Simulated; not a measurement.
A set of cells, compared by their Bader charge of S.

Cell A: a slab of Si3N4 (P6₃/m) cut along (1 0 -1 0), 90 atoms, rectangular cell of 7.62 × 8.73 Å (66.5 Å²), symmetry P1 within 0.02 Å, 14.7 Å thick under 15 Å of vacuum, in-plane vectors held at the crystal's; planes from bottom to top: H6N3 | Si3H3 | N9 | Si6 | N6 | Si6 | N9 | Si3 × 2 | N9 | Si6 | H10N6 | S | H, its two faces unlike (dipole correction applied); added, foreign or displaced atoms, above the top plane and below the bottom plane and within the planes: three times H bound to 1 N at 1.03 Å; ten times H bound to 1 N at 1.02 Å; two times NH2 bound through N to 1 Si at 1.74 Å; H bound to 1 N at 1.04 Å; H2S with no bond to the solid, its nearest contact H···N 1.64 Å; spin state with PBE: run without spin, k-point mesh 3×3×1.
```xyz
90
Lattice="7.6193 0.0000 0.0000 0.0000 8.7337 0.0000 0.0000 0.0000 29.5140" Properties=species:S:1:pos:R:3 pbc="T T T"
Si     2.3953     2.2528    14.0014
Si     1.3920     0.7764    18.2883
Si     2.1902     0.7888    11.3156
Si     7.4003     2.1914    10.1313
Si     5.2046     0.7530    11.6836
Si     5.3996     2.2227    14.3733
Si     6.0004     0.7620    17.9344
Si     0.2002     0.7869    15.5543
Si     3.5822     2.2309    16.7456
N      2.3405     3.7128    13.0519
N      1.0090     2.2443    15.0535
N      3.7934     2.2391    15.0249
N     -0.0099     0.7913    17.2807
N      1.3895     2.2229    19.2438
N      2.7786     0.7724    17.2462
N      3.7981     0.7732    10.6726
N      1.3699     2.2462    10.8326
N      6.5786     0.7405    10.6148
N      0.0118     2.0689     8.4087
N      5.2470     2.2048    12.6388
N      6.2338     0.7693    14.8388
N      6.1215     0.7357    19.6766
N      5.1624     2.2230    17.4608
H      2.0447     2.2610    20.0332
H      3.8886     0.1168     9.8974
H      0.4194     2.9366     8.0429
H      6.7614     1.9011     7.9016
H      5.6219     8.6599    20.0555
H      7.0692     0.6921    20.0510
Si     2.3928     5.1651    14.0051
Si     1.3714     3.6807    18.2949
Si     2.1900     3.7006    11.3170
Si     7.3999     5.1022    10.1304
Si     5.2039     3.6647    11.6843
Si     5.3978     5.1348    14.3743
Si     5.9871     3.6799    17.9345
Si     0.1973     3.6980    15.5536
Si     3.5739     5.1403    16.7492
N      2.3395     6.6209    13.0497
N      1.0079     5.1579    15.0623
N      3.7921     5.1499    15.0289
N     -0.0243     3.7024    17.2772
N      1.3659     5.1381    19.2440
N      2.7695     3.6834    17.2539
N      3.7976     3.6844    10.6736
N      1.3697     5.1568    10.8309
N      6.5784     3.6519    10.6160
N      0.0099     4.9785     8.4078
N      5.2458     5.1166    12.6397
N      6.2313     3.6810    14.8385
N      6.0808     3.5821    19.6874
N      5.1487     5.1385    17.4809
H      1.9916     5.1335    20.0569
H      3.8878     3.0282     9.8982
H      0.4171     5.8462     8.0417
H      6.7591     4.8105     7.9014
H      6.1288     2.5820    19.9639
H      6.8648     4.0920    20.0989
Si     2.3911     8.0739    13.9999
Si     1.3742     6.5923    18.2952
Si     2.1902     6.6107    11.3154
Si     7.4002     8.0132    10.1307
Si     5.2043     6.5759    11.6839
Si     5.3993     8.0451    14.3741
Si     5.9784     6.5944    17.9625
Si     0.1928     6.6106    15.5662
Si     3.5800     8.0505    16.7378
N      2.3398     0.7997    13.0500
N      1.0082     8.0639    15.0585
N      3.7906     8.0595    15.0191
N     -0.0311     6.6209    17.2952
N      1.3977     8.0512    19.2524
N      2.7681     6.5973    17.2521
N      3.7981     6.5960    10.6726
N      1.3699     8.0680    10.8316
N      6.5785     6.5627    10.6154
N      0.0109     7.8887     8.4083
N      5.2488     8.0274    12.6389
N      6.2313     6.5909    14.8411
N      6.0253     6.5737    19.6949
N      5.1605     8.0514    17.4440
H      2.1015     8.0494    19.9942
H      3.8891     5.9413     9.8962
H      0.4187     8.7559     8.0419
H      6.7605     7.7207     7.9014
H      5.5688     5.7876    20.1481
H      6.8818     6.8256    20.1806
S      3.5431     3.9221    21.4154
H      4.2398     3.7573    22.5602
H      4.7223     3.8161    20.5685
```

Cell B: a slab of Si3N4 (P6₃/m) cut along (1 0 -1 0), 90 atoms, rectangular cell of 7.62 × 8.73 Å (66.5 Å²), symmetry P1 within 0.02 Å, 14.3 Å thick under 15 Å of vacuum, in-plane vectors held at the crystal's; planes from bottom to top: H6N3 | Si3H3 | N9 | Si6 | N6 | Si6 | N9 | Si3 × 2 | Si6N9 | H8SN5 | H | N | H2, its two faces unlike (dipole correction applied); added, foreign or displaced atoms, above the top plane and below the bottom plane and within the planes: NH2 bound through N to 1 Si at 1.72 Å; three times H bound to 1 N at 1.03 Å; five times H bound to 1 N at 1.02 Å; NH2 bound through N to 1 Si at 1.74 Å; NH2 bound through N to 1 Si at 1.75 Å; two times H bound to 1 N at 1.04 Å and others; spin state with PBE: run without spin, k-point mesh 3×3×1.
```
CELL_PARAMETERS angstrom
      7.61935     0.00000     0.00000
      0.00000     8.73368     0.00000
      0.00000     0.00000    29.49747
ATOMIC_POSITIONS crystal
  Si 0.31333 0.27067 0.47460
  Si 0.18475 0.10276 0.62058
  Si 0.28923 0.10358 0.38346
  Si 0.96759 0.26468 0.34281
  Si 0.68443 0.09859 0.39638
  Si 0.70819 0.26718 0.48761
  Si 0.78678 0.09912 0.60248
  Si 0.02791 0.10196 0.52668
  Si 0.46877 0.26918 0.56762
  N  0.30666 0.43704 0.44210
  N  0.13160 0.26989 0.51044
  N  0.49686 0.26881 0.50934
  N  0.00062 0.10037 0.58523
  N  0.19453 0.26794 0.65305
  N  0.36384 0.10205 0.58471
  N  0.50061 0.10110 0.36202
  N  0.18003 0.26848 0.36607
  N  0.86631 0.09604 0.36064
  N  0.95996 0.26281 0.28437
  N  0.68931 0.26445 0.42883
  N  0.81690 0.10018 0.50385
  N  0.80488 0.08675 0.66511
  N  0.67740 0.26660 0.59150
  H  0.10646 0.27471 0.67926
  H  0.51361 0.02686 0.33555
  H  0.02318 0.35218 0.26920
  H  0.98730 0.16102 0.26946
  H  0.71857 0.00481 0.67649
  H  0.92707 0.04674 0.67458
  Si 0.31328 0.60264 0.47493
  Si 0.17956 0.43571 0.62124
  Si 0.28800 0.43480 0.38307
  Si 0.97160 0.59730 0.34389
  Si 0.68388 0.43208 0.39665
  Si 0.70723 0.59980 0.48789
  Si 0.78440 0.43310 0.61202
  Si 0.02384 0.43574 0.52853
  Si 0.46762 0.60079 0.56852
  N  0.30749 0.76918 0.44233
  N  0.13119 0.60178 0.51067
  N  0.49625 0.60180 0.51000
  N  0.99413 0.43749 0.58693
  N  0.18582 0.60387 0.65244
  N  0.36077 0.43348 0.58492
  N  0.50026 0.43385 0.36205
  N  0.18253 0.60268 0.36630
  N  0.86628 0.43186 0.36140
  N  0.99043 0.58209 0.28531
  N  0.68784 0.59838 0.42902
  N  0.81702 0.43360 0.50345
  N  0.67416 0.59966 0.59333
  H  0.27436 0.60375 0.67839
  H  0.51503 0.36374 0.33467
  H  0.03541 0.68244 0.27178
  H  0.87464 0.55433 0.26999
  Si 0.31344 0.93633 0.47414
  Si 0.17846 0.76947 0.62039
  Si 0.29090 0.76781 0.38352
  Si 0.97542 0.93057 0.34494
  Si 0.68446 0.76540 0.39662
  Si 0.70781 0.93321 0.48755
  Si 0.78408 0.76597 0.60827
  Si 0.02500 0.76828 0.52748
  Si 0.46646 0.93448 0.56701
  N  0.30610 0.10427 0.44229
  N  0.13181 0.93475 0.50988
  N  0.49615 0.93592 0.50896
  N  0.99520 0.76952 0.58592
  N  0.17559 0.93677 0.65304
  N  0.36153 0.76942 0.58490
  N  0.50175 0.76705 0.36163
  N  0.18490 0.93533 0.36723
  N  0.86641 0.76531 0.36090
  N  0.01549 0.91743 0.28680
  N  0.68888 0.93177 0.42882
  N  0.81666 0.76685 0.50338
  N  0.79170 0.77230 0.66762
  N  0.67596 0.93272 0.59028
  H  0.26763 0.93072 0.67921
  H  0.51417 0.68760 0.33646
  H  0.12927 0.96180 0.27467
  H  0.91627 0.92540 0.26390
  H  0.77556 0.66169 0.67989
  H  0.91073 0.80577 0.68023
  S  0.79483 0.42093 0.68282
  H  0.78476 0.20031 0.67890
  N  0.45191 0.87890 0.72343
  H  0.56231 0.83577 0.70758
  H  0.48894 0.97704 0.73974
  H  0.42023 0.80267 0.74841
```

Computed with an electronic-structure code (plane waves, PAW), the program's default PAW set, cutoff 420 eV. The structures are at rest with PBE+D3(BJ), within the held lattices; other levels are single points on them. Neutral cells; Fermi-Dirac smearing of at most 0.05 eV in the solids, energies taken to zero width. The lattices are those relaxed with PBE+D3(BJ), so at other levels the solids can be strained. Both cells are relaxed on a coarser mesh, B from a start prepared with the learned potential CHGNet, till forces fall under 0.03 eV/Å, which some starts already meet. No structure search was made; lower ones may exist. Values are for these cell sizes. A dispersion term ran beside these levels; it doesn't touch the electrons. Electrons of density maxima off the nuclei are shared among the atoms. Mean over the atoms, with the range where they differ; positive means electrons lost.

Problem. Give the Bader charge of S (e) at the level PBE, cell by cell.

Solution. 
```tsv
cell	PBE
A	-0.31
B	-1.32
```

With PBE the value of A exceeds that of B by 1.01 e.

The program is a code for electronic structure.
